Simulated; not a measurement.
1T (CdI2-type) MgCl₂ was calculated with r²SCAN0 (PAW).

From the output:

```
WARN the atoms were moved onto the symmetric positions of the space group found under crystal.symmetry.tolerance 1.0e-5 (fractional …
WARN output.stress: scf.exx.energy_threshold = 1e-6 eV is looser than the 3e-8 eV advised for a stress under a hybrid functional (1e-8 eV for each atom of the …
Crystal: 3 atoms, lattice volume = 68.047 Å³
Basis set: ecut = 520 eV, 1811 PW (Γ), exchange–correlation on 90×90×135 points (27 copies of the dense FFT grid, shifted against one another)
Bands: 16, of which v1, the nominal top of the filled ones, is band 12 counted from 1 (11 counted from 0)
Symmetry: 12 space group operations
Space group: P-3m1 (ITA 164), of the structure as read, at distance tolerance 4.1e-5 Å
k-points: 43 of 324
Initial density: superposition of atomic densities (chi_scale 0.1, normalization cell, long waves kept (reshape's long-wave potential 0.18 eV rms))
Functional: x = r2scan, c = r2scan; τ floored in thin density (d = 2e-4 eV/Å³), warm-up for x = 0.75 r2scan + 0.25 exact, c = r2scan; τ floored in thin density (d = 2e-4 eV/Å³)
SCF iter   1: F=—  HF=-4100.407109 eV  |F-HF|=—  |Δ(HF+E_count)|=         —  Δρ=5.49e-2  dr2=2.57e0  dr2_τ=3.08e-2
SCF iter   2: F=—  HF=-4099.910214 eV  |F-HF|=—  |Δ(HF+E_count)|=   4.97e-1  Δρ=2.14e-2  dr2=3.76e-1  dr2_τ=2.55e-2
  ...
Crystal: 3 atoms, lattice volume = 68.047 Å³
Initial density: handed on by an earlier stage of this run
Functional: x = 0.75 r2scan + 0.25 exact, c = r2scan; τ floored in thin density (d = 2e-4 eV/Å³)
Crystal: 3 atoms, lattice volume = 68.047 Å³
SCF iter   4: F=—  HF=-4099.443272 eV  |F-HF|=—  |Δ(HF+E_count)|=   5.20e-8  Δρ=1.19e-6  dr2=7.39e-10  dr2_τ=4.12e-11
SCF iter   5: F=-4099.443272 eV  HF=-4099.443272 eV  |F-HF|=1.64e-10  |Δ(HF+E_count)|=   1.13e-9  Δρ=5.42e-7  dr2=7.86e-11  dr2_τ=6.89e-12
SCF 3 converged in 5 iterations: F = -4099.443272 eV  dr2 = 7.86e-11
Free energy (F): -4099.443272 eV
Internal energy: -4099.443272 eV  (E = F + TS)
E sigma→0 (E₀):  -4099.443272 eV
Fermi energy:    4.445274 eV
--- Forces (eV/Å), atoms counted from 1 ---
  atom   1  Cl     0.00000000    -0.00000000    -0.08680827
  atom   2  Cl     0.00000000     0.00000000     0.08680827
  atom   3  Mg     0.00000000     0.00000000     0.00000000
--- Stress (GPa, compression-positive) ---
       -0.406085      -0.000000       0.000000
        0.000000      -0.406085      -0.000000
        0.000000      -0.000000      -0.155292
  P = ⅓ Tr σ = -0.3225 GPa (-3.225 kbar)
```

Question: Write an input file that could have produced this run (the log leaves some choices open).

Answer: This is not unique; one that fits is 
Input:
```yaml
crystal:
  lattice:
    - [3.641, 0.0, 0.0]
    - [-1.8205, 3.153198, 0.0]
    - [0.0, 0.0, 5.927]
  atoms:
    - { symbol: Cl, position: [0.333333, 0.666667, 0.23] }
    - { symbol: Cl, position: [0.666667, 0.333333, 0.77] }
    - { symbol: Mg, position: [0.0, 0.0, 0.0] }
basis:
  ecutwfc: 520
  ecutrho_ratio: 4
  xc_grid: 3
kpoints:
  mp_grid: { grid: [9, 9, 4] }
  band_path: { path: [[0, 0, 0], [-0.041667, 0.010417, 0.0]], npoints: 1 }
hamiltonian:
  xc: r2scan0
  dispersion: none
  pseudopotentials: { paw: { folder: ./paw }, kind: paw }
scf:
  occupations: { method: fermi_dirac, width: 0.01 }
  convergence: { dr2_threshold: 0.0000000003 }
output:
  forces: true
  stress: true
  eigenvalues: true
  write_bands: true
```

The PAW data were made under PBE.

Note: cell and atoms aren't relaxed at this level (largest force component 0.09 eV/Å, pressure -0.3 GPa).

Cost on a shared machine: around 3.0 core-minutes (rough).
